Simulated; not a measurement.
For Ge (model structure, from the beta-W type, Pm-3n, No. 223), PBE-D3(BJ) (PAW) gives:

lattice constant a: 5.334 Å
cohesive energy: 3.69 eV/atom

What does r²SCAN (PAW) give for the same quantities?


- lattice constant a: 5.364 Å (goes up by 0.6 %)
- cohesive energy: 3.24 eV/atom (drops by 0.45 eV/atom)

Changes are worked out from the printed values.

Unless a cell is named, each level is at its own relaxed cell (PBE-D3(BJ) 18.97, r²SCAN 19.29 Å³/atom). The PBE-D3(BJ) run warned that an interatomic distance lies near a switch of the dispersion term, which can move that level's cell.

The program's density-functional and Hartree–Fock values are scalar-relativistic unless marked +SOC, with PAW data made under PBE.

A model structure was made by putting elements into a prototype or built by hand; it is no filed structure, need not be a known phase, and can be a saddle point held by its symmetry.
